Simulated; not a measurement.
Pair distribution function (Al-N) of AlN (zinc blende; a metastable form), cell Al32N32, started from the crystal, held near 7 GPa [in the run: it stayed crystalline; mean temperature 303 K (target 300 K); density 3.28 g/cm³; Γ point only, which a denser mesh shifts by 0.1 GPa in pressure and 0.01 eV/Å in forces], from MD at 303 K. Calculation: PBE (plane waves, PAW). Volume per atom 10.37 Å³, mean pressure 6.7 GPa.

```
r (Å)  g(r)
-----  ----
1.14   0.00
1.18   0.00
1.22   0.00
1.26   0.00
1.30   0.00
1.34   0.00
1.38   0.00
1.42   0.00
1.46   0.00
1.50   0.00
1.54   0.00
1.58   0.00
1.62   0.00
1.66   0.00
1.70   0.00
1.74   0.03
1.78   0.57
1.82   5.08
1.86   14.2
1.90   15.9
1.94   8.13
1.98   2.01
2.02   0.31
2.06   0.03
2.10   0.00
2.14   0.00
2.18   0.00
2.22   0.00
2.26   0.00
2.30   0.00
2.34   0.00
2.38   0.00
2.42   0.00
2.46   0.00
2.50   0.00
2.54   0.00
2.58   0.00
2.62   0.00
2.66   0.00
2.70   0.00
2.74   0.00
2.78   0.00
2.82   0.00
2.86   0.00
2.90   0.00
2.94   0.00
2.98   0.00
3.02   0.00
3.06   0.00
3.10   0.00
3.14   0.00
3.18   0.00
3.22   0.00
3.26   0.00
3.30   0.00
3.34   0.01
3.38   0.03
3.42   0.15
3.46   0.72
3.50   2.11
3.54   4.82
3.58   7.71
3.62   8.80
3.66   7.16
3.70   4.08
3.74   1.71
3.78   0.47
3.82   0.09
3.86   0.01
3.90   0.00
3.94   0.00
3.98   0.00
4.02   0.00
4.06   0.00
4.10   0.00
4.14   0.00
4.18   0.00
4.22   0.00
4.26   0.00
4.30   0.00
4.34   0.00
```

### Question
From these data, give where the first shell ends and the number of neighbours in it.

### Answer
g is nil from 2.1 to 3.3 Å, so any cut there serves; 4.0 N round each Al and 4.0 Al round each N in the shell, from n = 4πρ∫r²g(r)dr.
